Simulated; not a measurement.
Worked example: self-consistent single point of MnTlCl3 (P4mm, 5 atoms in the cell) in the unnamed code.

Method of the run: PBEsol, default PAW files made with PBE (plane waves; the unnamed code).

The change in words: lattice scaled by 0.98; kpoints.mp_grid.grid: 5 5 5 → 12 12 12. Reference geometry:
```
CELL_PARAMETERS angstrom
      5.04392     0.00000     0.00000
      0.00000     5.04392     0.00000
      0.00000     0.00000     5.04392
ATOMIC_POSITIONS crystal
  Mn 0.50000 0.50000 0.50991
  Tl 0.00000 0.00000 0.00000
  Cl 0.00000 0.50000 0.50000
  Cl 0.50000 0.00000 0.50000
  Cl 0.50000 0.50000 0.00000
```
Moments meant for the start (each program seeds them in its own way; μB, in the order of the atoms Mn Tl Cl Cl Cl): 4.0 0.0 0.0 0.0 0.0.

Reference input (self-consistent single point, DFT, PBEsol, plane waves, default PAW files made with PBE): basis.ecutwfc = 420 eV; kpoints.mp_grid.grid = 5 5 5; hamiltonian.xc = pbesol; hamiltonian.pseudopotentials = {kind: paw} (the program's default PAW files); magnetization.spin_polarized = true; scf.occupations.method = fermi_dirac; scf.occupations.width = 0.01 eV. This run's input differs from it in these lines:

Unnamed-code input:
```diff
@@ -3,5 +3,5 @@
   lattice:
-    - [5.043924, 0.000000, 0.000000]
-    - [0.000000, 5.043924, 0.000000]
-    - [0.000000, 0.000000, 5.043924]
+    - [4.943046, 0.000000, 0.000000]
+    - [0.000000, 4.943046, 0.000000]
+    - [0.000000, 0.000000, 4.943046]
   atoms:
@@ -15,3 +15,3 @@
 kpoints:
-  mp_grid: { grid: [5, 5, 5] }
+  mp_grid: { grid: [12, 12, 12] }
 hamiltonian:
```

Output (repeated stretches shortened):

```
SCF iter   1: F=—  HF=-18353.614651 eV  |F-HF|=—  |Δ(HF+E_count)|=         —  Δρ=7.08e-2 (↑7.08e-2 ↓3.52e-2)  dr2=1.46e1  dr2_m=5.52e-1  M=4.657 μB ∫|m|=4.657 μB  β_m=0.30  ethr=3.10e-3  ⟨swp⟩=7.1  Hψ=51489  notcnv=0
Mixer restart at iter 1: flushing history
all-band conjugate gradients solve this SCF's bands
preconditioner: auto → Resta (q_TF=auto, 2.347 Å⁻¹)
   [... lines left out ...]
SCF iter  10: F=—  HF=-18351.664776 eV  |F-HF|=—  |Δ(HF+E_count)|=   6.71e-8  Δρ=2.01e-6 (↑9.78e-7 ↓2.01e-6)  dr2=1.44e-8  dr2_m=4.90e-10  M=5.000 μB ∫|m|=5.000 μB  β_m=0.99  ethr=2.47e-10  ⟨swp⟩=2.2  Hψ=18358  notcnv=0  defer=553
SCF iter  11: F=-18351.664776 eV  HF=-18351.664776 eV  |F-HF|=4.58e-10  |Δ(HF+E_count)|=  4.91e-10  Δρ=4.25e-7 (↑4.25e-7 ↓3.42e-7)  dr2=1.02e-9  dr2_m=8.06e-12  M=5.000 μB ∫|m|=5.000 μB  ethr=2.94e-11  ⟨swp⟩=8.3  Hψ=46765  notcnv=0
SCF 1 converged in 11 iterations: F = -18351.664776 eV  dr2 = 1.02e-9
Magnetization: 5.0000 μB (27.0000 up, 22.0000 down)
Absolute magnetization: 5.0000 μB (∫|ρ↑−ρ↓|, with the PAW one-centre terms)
Spin contamination: 0.0068 ħ² per cell (⟨S²⟩ above its minimum at these occupations)
Per-site moments (μB) at R_I (Å): [(4.27053609731378, 0.999290566313325), (0.0035377134179403985, 1.4417953053557784), (0.08223439764686583, 1.0197035860236456), (0.08223439764686531, 1.0197035860236456), (0.08081213201854529, 0.999290566313325)]
Free energy (F): -18351.664776 eV
Internal energy: -18351.664776 eV  (E = F + TS)
E sigma→0 (E₀):  -18351.664776 eV
Fermi energy:    6.988606 eV
--- Forces (eV/Å), atoms counted from 1 ---
  atom   1  Mn     0.00000000     0.00000000    -0.12829804
  atom   2  Tl    -0.00000000     0.00000000     0.01019159
   [... lines left out ...]
  atom   5  Cl     0.00000000     0.00000000     0.15214190
--- Stress (GPa, compression-positive) ---
        0.112416       0.000000      -0.000000
        0.000000       0.112416       0.000000
       -0.000000       0.000000       0.220142
  P = ⅓ Tr σ = 0.1483 GPa (1.483 kbar)
  The stress holds the Pulay correction. Without it, at fixed plane waves, as pw.x and ABINIT print it: P = 0.1290 GPa
```

The run converged in 11 iterations. Against the reference run the free energy goes down by 9.5 meV/atom, the pressure goes from -2.03 to 0.15 GPa, the largest force goes from 0.083 to 0.152 eV/Å, the gap on the mesh goes from 1.251 to 0.658 eV and the size of the net moment stays at 1.00 μB/atom. The fall of the gap isn't the effect of compression alone: the 5 5 5 mesh, which holds Γ, has no points on the zone boundary, while the 12 12 12 mesh does, so the two gaps are read at different k-points.

The starting cell comes from a database of computed structures (which also holds hypothetical and non-ambient phases and stackings), without a prior relaxation at this level. Its lattice was rescaled by up to half a per cent. One atom was moved a little off its site on purpose. For this run, on top of that: lattice scaled by 0.98. Spin-orbit coupling is off. With one magnetic atom in the cell only a parallel order is possible. The unnamed code's pressure includes its estimate of the finite-basis (Pulay) stress.

Cost on one core of a shared machine: roughly 4 min.
